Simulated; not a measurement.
```xyz
9
Lattice="17.5000 0.0000 0.0000 0.0000 16.5000 0.0000 0.0000 0.0000 3.1442" Properties=species:S:1:pos:R:3 pbc="T T T"
Mg     5.8238     5.6592     3.1442
Mg     5.8238    10.8408     3.1442
Mg     6.1936     8.2500     1.5721
Mg     8.4211     5.5236     1.5721
Mg     8.4211    10.9764     1.5721
Mg     8.9055     8.2500     0.0000
Mg    11.0189     5.7495     3.1442
Mg    11.0189    10.7505     3.1442
Mg    11.7421     8.2500     1.5721
```

All values below come from PBE (plane waves to 420 eV, PAW). Mesh 1×1×20. No spin polarisation. Isolated but for its images some 11 Å away. A model structure. Only distortions within the start's symmetry and period were free. Buckling under compression is shut out by symmetry and the short period.

**Question.** Say what this body is, and give its properties.

**Answer.** Bare Mg wire along [11-20], 9 atoms a period. An idealised model, cut from the bulk lattice.
| Quantity | Result |
|---|---|
| largest distance between nuclei across the axis | 7.27 Å |
| energy over the bulk Mg | +434 meV/atom |
| PBE gap | none (under 0.01 eV) |
| crossings of the Fermi level between Γ and the zone edge (49 points) | 7, each for both spins (ideal conductance 7 × 2e²/h) |
| work function (PBE) | 3.45 eV |
| axial stiffness dF/dε | 32 nN |
